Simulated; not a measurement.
**Element substitutions in Mg2Ge**

The reference is Mg$_{2}$Ge in the anti-fluorite structure (space group Fm-3m, No. 225; a = 6.4212 Å).

Each row replaces one element on all its sites; cell and atoms are relaxed.

Method: PBE, no spin-orbit coupling.

Q: Only one of these keeps a band gap. Which?
(A) Mg → Si
(B) Ge → C
(C) Ge → As

A: B, Ge → C. Computed: Mg → Si: zero; Ge → C: 0.74 eV; Ge → As: zero

Stability against distortions was not tested. As relaxed here, Si2Ge and Mg2As are hypothetical phases. Anti-fluorite Mg2C is known from high-pressure synthesis. The final runs are not spin-polarised. An odd electron count without spin: Mg2As. The zero or small gap of Mg2Ge can change with the level of theory.
